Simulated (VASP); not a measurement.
# ZnS: energy against volume

ZnS (zinc blende, F-43m, 19.492 Å³/atom and stress up to 0.27 GPa in the relaxed cell, cube axes along x, y and z) under an equal strain ε along all three axes. r2SCAN in VASP (plane waves, PAW), 480 eV, 10×10×10 Γ-centred mesh, Gaussian smearing 0.05 eV; ions are relaxed, or left where forces stay under 0.02 eV/Å, within the symmetry of each cell.

Here V stands for volume and E for E less E0.

```csv
volume (Å³/atom),E less E0 (meV/atom),pressure (GPa)
18.346,20.62,5.81
18.628,11.78,4.26
18.913,5.46,2.87
19.201,1.60,1.50
19.492,0.00,0.27
19.786,0.55,-0.86
20.083,3.14,-1.92
20.383,7.68,-2.91
20.685,14.10,-3.84
21.300,?,?
```

Fit E of the 9 rows that show it with the third-order Birch-Murnaghan form, a cubic in V^(-2/3). With u = V^(-2/3) - 0.138, the rows have u = 0.005760, 0.004306, 0.002873, 0.001460, 0.000069, -0.001302, -0.002653, -0.003985, -0.005292. Least squares gives E = -0.041 + 289.3·u + 565361·u² + 1200673·u³. Residuals (row less fit): 0.008, -0.003, -0.025, 0.010, 0.018, 0.012, -0.008, -0.028, 0.017; standard error 0.022 (degrees of freedom: 5). Its minimum lies at u = -0.000256, so V0 = (0.137744)^(-3/2) = 19.56. There d²E/du² = 1129000 and d³E/du³ = 7204000, so B0 = (4/9) × 19.56^(-7/3) × 1129000 × 0.160218 = 78.0 GPa (the last factor turns the table's units into GPa).

Q: Estimate the missing E (V = 21.300); what did the run itself give?

A: u = -0.007859, so E = -0.041 + 289.3 × (-0.007859) + 565361 × (-0.007859)² + 1200673 × (-0.007859)³ = 32.021 meV/atom. The calculation gives 32.23 meV/atom, 0.209 meV/atom above the prediction (0.6 % of the range of E in the table). The row lies outside the fitted rows, so this is an extrapolation. From the scatter of the fitted rows alone, a prediction at this place has a standard error of 0.089 meV/atom, so the miss is 2.3 times that.

Other structures, which can take over under pressure, weren't tried. The same form fitted to the pressure column gives B0' = 4.6. Rows are the converged runs of the series near zero and its far end; series whose fitted rows scatter by over a few per cent of the range, as at a crossing or softening among them, aren't shown in this form.
